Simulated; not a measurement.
Cell and atoms of amorphous As$_{12}$Se$_{48}$: The frame is taken from the quench, at a set temperature of 300 K (mean kinetic temperature of the stretch 311 K), run with the CHGNet potential and a short-range wall. The volume is set by the preparation, not predicted. It is a model cell: composition and starting density were chosen by hand, and all elements were melted together. Levels lie close to the Fermi energy in this frame, and no moments were tried. The stretch lasted under a few ps.

```
CELL_PARAMETERS angstrom
     12.07512     0.00000     0.00000
      0.00000    12.07512     0.00000
      0.00000     0.00000    12.07512
ATOMIC_POSITIONS crystal
  As 0.25179 0.81070 0.60868
  As 0.40780 0.47175 0.64917
  As 0.66937 0.12666 0.39550
  As 0.16986 0.82072 0.27880
  As 0.51686 0.86818 0.76367
  As 0.75383 0.33674 0.99821
  As 0.07888 0.39646 0.83126
  As 0.19127 0.35444 0.29194
  As 0.60440 0.50969 0.43853
  As 0.01912 0.57947 0.50089
  As 0.00526 0.07620 0.96079
  As 0.44918 0.77416 0.32300
  Se 0.86050 0.07045 0.41872
  Se 0.22109 0.11000 0.94226
  Se 0.57910 0.91698 0.95789
  Se 0.92693 0.55026 0.31345
  Se 0.78417 0.61749 0.49301
  Se 0.68921 0.36420 0.33710
  Se 0.66561 0.43394 0.14452
  Se 0.12929 0.05691 0.24370
  Se 0.96556 0.47574 0.99130
  Se 0.60857 0.43333 0.64157
  Se 0.90143 0.74236 0.30561
  Se 0.14314 0.98347 0.53687
  Se 0.41528 0.28545 0.52994
  Se 0.32927 0.80634 0.13620
  Se 0.56320 0.00393 0.55671
  Se 0.11222 0.59764 0.93654
  Se 0.82085 0.96199 0.75128
  Se 0.24434 0.48432 0.03821
  Se 0.47110 0.66177 0.15605
  Se 0.61193 0.67991 0.87617
  Se 0.39883 0.43689 0.22212
  Se 0.09924 0.69953 0.68744
  Se 0.41504 0.00979 0.42751
  Se 0.00429 0.16739 0.78286
  Se 0.42347 0.68768 0.78652
  Se 0.78483 0.15560 0.58023
  Se 0.69926 0.78534 0.56111
  Se 0.54499 0.26272 0.94467
  Se 0.34658 0.25619 0.20662
  Se 0.78946 0.17041 0.12661
  Se 0.99196 0.91142 0.85251
  Se 0.63875 0.83854 0.31134
  Se 0.04358 0.22224 0.21070
  Se 0.03483 0.37590 0.56990
  Se 0.20386 0.14570 0.76015
  Se 0.23503 0.24063 0.47215
  Se 0.99439 0.80596 0.14910
  Se 0.91771 0.44927 0.71034
  Se 0.30979 0.90488 0.77239
  Se 0.68045 0.05703 0.86932
  Se 0.29903 0.37787 0.89309
  Se 0.38193 0.57496 0.49372
  Se 0.01308 0.83764 0.53413
  Se 0.79171 0.72693 0.71296
  Se 0.50054 0.98515 0.25226
  Se 0.15387 0.62570 0.30534
  Se 0.63443 0.48585 0.86574
  Se 0.58647 0.17000 0.10790
```

These are PBE, scalar-relativistic without spin-orbit coupling, PAW (unnamed code default set, large-core Se) (plane waves to 420 eV) values and carry that method's errors. Sampling: one k-point at (1/4, 1/4, 1/4); Fermi-Dirac width 0.05 eV; no spin polarisation. One k-point is coarse where levels lie close to the Fermi energy, as here: forces can move by some tenths of an eV/Å on a denser mesh.

Q: What static pressure (without the ions' kinetic part) does the frame have on this sampling and cutoff?

A: 1.82 GPa

Q: Give the DFT forces beside those of the CHGNet potential, and the mean absolute difference of the components.

A: 
| atom | Fx | Fy | Fz | Fx CHGNet | Fy CHGNet | Fz CHGNet |
|---|---|---|---|---|---|---|
| As1 | 0.29 | 0.15 | -0.22 | -0.45 | 0.19 | -0.25 |
| As2 | 0.22 | -1.01 | 0.17 | 0.04 | -0.89 | 0.37 |
| As3 | 0.50 | -0.01 | 1.06 | 0.43 | -0.26 | 1.02 |
| As4 | -0.57 | -0.50 | -0.80 | -0.21 | -0.99 | -0.17 |
| As5 | -0.79 | -0.16 | 0.17 | -0.08 | 0.22 | -0.02 |
| As6 | 0.25 | 0.12 | 0.07 | -0.25 | -0.61 | 0.10 |
| As7 | -1.28 | 0.08 | 0.10 | -0.22 | 0.37 | 0.22 |
| As8 | 0.27 | -0.76 | 0.11 | 0.01 | -0.43 | 0.20 |
| As9 | -0.14 | 0.13 | 0.41 | 0.23 | 0.13 | 0.25 |
| As10 | 0.57 | -0.61 | -0.15 | 0.25 | -0.27 | 0.03 |
| As11 | 0.61 | 0.04 | 0.56 | 0.29 | -0.01 | 0.00 |
| As12 | -0.08 | -0.64 | -0.23 | 0.36 | -0.21 | 0.20 |
| Se13 | -0.41 | 0.00 | 0.20 | -0.60 | 0.36 | 0.44 |
| Se14 | -0.18 | -0.25 | 1.78 | -0.18 | -0.26 | 1.03 |
| Se15 | -0.33 | -0.02 | -0.18 | -0.12 | -0.03 | -0.17 |
| Se16 | -0.34 | -1.02 | -0.34 | 0.28 | -0.60 | -0.09 |
| Se17 | 0.09 | -0.50 | -0.35 | -0.44 | -0.40 | 0.03 |
| Se18 | 0.48 | -0.50 | -0.16 | 0.12 | -0.17 | -0.16 |
| Se19 | -0.05 | 1.10 | 0.00 | 0.06 | 0.47 | 0.34 |
| Se20 | 0.33 | -0.35 | -0.04 | -0.15 | 0.80 | -0.16 |
| Se21 | -0.31 | -0.66 | 0.03 | 0.20 | -0.03 | -0.08 |
| Se22 | 0.31 | 0.39 | -0.52 | -0.08 | 0.03 | -0.46 |
| Se23 | -0.89 | 0.72 | -0.49 | -0.11 | 0.49 | -0.24 |
| Se24 | -0.04 | -0.50 | 0.03 | -0.03 | -0.53 | 0.06 |
| Se25 | -0.51 | 0.31 | 0.42 | -0.21 | 0.32 | 0.14 |
| Se26 | -0.42 | 0.00 | -0.14 | -0.11 | -0.05 | -0.26 |
| Se27 | 0.38 | 0.47 | -0.62 | 0.13 | 0.41 | -0.39 |
| Se28 | -0.22 | 0.51 | -0.61 | -0.22 | -0.12 | -0.12 |
| Se29 | 0.51 | 0.23 | 0.63 | 0.04 | 0.01 | 0.28 |
| Se30 | 0.80 | 0.30 | 0.89 | -0.12 | 0.24 | 0.31 |
| Se31 | -0.45 | -0.05 | 0.07 | -0.24 | 0.37 | 0.03 |
| Se32 | 0.21 | -1.26 | 0.13 | -0.12 | -0.32 | 0.06 |
| Se33 | 0.28 | 1.11 | 0.03 | 0.19 | 0.30 | 0.28 |
| Se34 | 0.19 | 0.43 | -0.09 | 0.10 | 0.27 | -0.38 |
| Se35 | -0.79 | -0.07 | 0.46 | -0.10 | -0.02 | 0.26 |
| Se36 | -0.45 | 1.33 | -0.41 | -0.24 | 0.17 | -0.07 |
| Se37 | 0.61 | 0.30 | 0.30 | 0.42 | -0.11 | 0.26 |
| Se38 | -0.21 | 0.12 | -0.84 | -0.09 | -0.26 | -1.02 |
| Se39 | -1.03 | 0.57 | -0.73 | -0.46 | 0.29 | -0.53 |
| Se40 | 0.33 | -0.15 | -0.49 | 0.40 | 0.16 | -0.18 |
| Se41 | -0.30 | -1.34 | -0.13 | -0.27 | -0.40 | -0.02 |
| Se42 | 0.01 | -0.04 | -0.04 | -0.33 | 0.05 | -0.22 |
| Se43 | -0.41 | -0.72 | 0.05 | -0.23 | 0.01 | 0.05 |
| Se44 | 0.34 | 0.11 | -0.15 | -0.30 | 0.21 | -0.24 |
| Se45 | -0.08 | 0.66 | 0.02 | 0.14 | 0.14 | 0.12 |
| Se46 | 0.19 | 0.65 | -0.62 | -0.20 | 0.49 | -0.05 |
| Se47 | 0.41 | 0.09 | -1.36 | 0.04 | 0.22 | -0.84 |
| Se48 | -0.18 | 0.40 | -0.15 | 0.10 | 0.32 | -0.18 |
| Se49 | 0.42 | 0.14 | 0.32 | 0.39 | 0.17 | 0.10 |
| Se50 | -0.11 | 0.32 | 0.17 | 0.15 | -0.05 | -0.23 |
| Se51 | -0.01 | 0.53 | 0.24 | 0.03 | 0.12 | 0.15 |
| Se52 | 0.21 | 0.14 | -0.62 | 0.27 | -0.16 | -0.15 |
| Se53 | 0.51 | -0.48 | -0.15 | 0.22 | -0.21 | -0.40 |
| Se54 | -0.44 | 0.76 | -1.01 | -0.25 | 0.40 | -0.48 |
| Se55 | -0.32 | -0.10 | 0.10 | 0.38 | -0.05 | 0.23 |
| Se56 | 0.58 | -0.16 | 1.06 | 0.36 | -0.19 | 0.77 |
| Se57 | 1.12 | 0.57 | 0.18 | 0.21 | -0.30 | -0.10 |
| Se58 | 0.85 | -0.12 | 0.74 | 0.20 | 0.10 | 0.15 |
| Se59 | -0.04 | -0.04 | 0.37 | -0.07 | 0.19 | -0.01 |
| Se60 | -0.50 | -0.77 | 0.78 | 0.46 | -0.08 | 0.18 |
(forces in eV/Å)
Mean absolute difference 0.313 eV/Å against an r.m.s. DFT component of 0.52 eV/Å.
